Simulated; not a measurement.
The parent structure is SrTiO3 in the cubic perovskite structure (space group Pm-3m, No. 221; a = 3.936 Å). Axes: x, y, z lie along the cube axes.

Structures relaxed with plane-wave PAW DFT at the PBE level (unnamed code 420 eV), scalar-relativistic without spin-orbit coupling.

Base:

Simulated powder pattern, Cu Kα1, λ = 1.54056 Å (kinematic, ideal powder, no thermal factors, no anomalous dispersion; the 10 strongest lines at most, above 2 %, up to 2θ = 90°):

```tsv
2θ (°)	I/Imax (%)	hkl
22.57	3.8	(100)
32.13	100	(110)
39.62	21	(111)
46.08	41	(200)
51.90	2.9	(210)
57.28	38	(211)
67.21	23	(220)
76.46	16	(310)
80.93	6.3	(311)
85.35	7.7	(222)
```

One thing is altered: the cell is compressed by 0.60 % along z with no lateral relaxation; the atoms relax in the strained cell.

After the change:

Simulated powder pattern, Cu Kα1, λ = 1.54056 Å (kinematic, ideal powder, no thermal factors, no anomalous dispersion; the 10 strongest lines at most, above 2 %, up to 2θ = 90°):

```csv
2θ (°),I/Imax (%),hkl
32.13,50,(110)
32.23,100,(101)
39.71,32,(111)
46.08,42,(200)
46.37,20,(002)
57.34,38,(211)
57.53,19,(112)
67.21,12,(220)
67.44,23,(202)
85.57,12,(222)
```

The indices refer to the base's conventional cell; one index is shown for lines that coincide. The space group is now P4/mmm (No. 123).

Whether these cells are dynamically stable was not tested. The final runs are not spin-polarised. Many cubic perovskites are stable only at high temperature; tilts and polar distortions were not tested.
